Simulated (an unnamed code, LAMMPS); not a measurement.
## Σ67 (776) [1-10] symmetric tilt, annealed from start 1, in Ge (diamond structure)

Cell 47.15 × 16.29 × 26.41 Å, Ge832, 832 atoms. Prepared with Tersoff's 1989 multicomponent potential (SiCGe.tersoff) run with LAMMPS: 40 ps at 1300 K, cooling over 40 ps and minimisation with the cell free along the normal, at the potential's lattice parameter; then scaled to the PBE one. 

That structure was relaxed on with PBE, support functions at accuracy medium on the grid of 370 eV (unnamed code). Basis: localised support functions (accuracy medium) on a full density matrix. k-points: zone centre alone; occupations: Fermi-Dirac, 0.020 eV; spin polarisation not allowed. No spin-orbit coupling.

Geometry partly relaxed: the largest remaining force component is 0.232 eV/Å.

### Question
What does DFT change in the classical structure?

### Answer
The energy falls by 6.1 meV an atom over 14 steps; atoms move by 0.136 Å root mean square, 1.18 Å at most.
| quantity | classical minimum | after DFT steps |
|---|---|---|
| 2-fold atoms (%) | 0.0 | 0.1 |
| 3-fold atoms (%) | 0.5 | 0.6 |
| 4-fold atoms (%) | 97.4 | 97.6 |
| 5-fold atoms (%) | 2.2 | 1.6 |
| 6-fold atoms (%) | 0.0 | 0.1 |
| spread of bond angles (°) | 7.3 | 7.4 |
| energy over the crystal(s), each by its own level (eV/atom) | 0.093 | 0.057 |
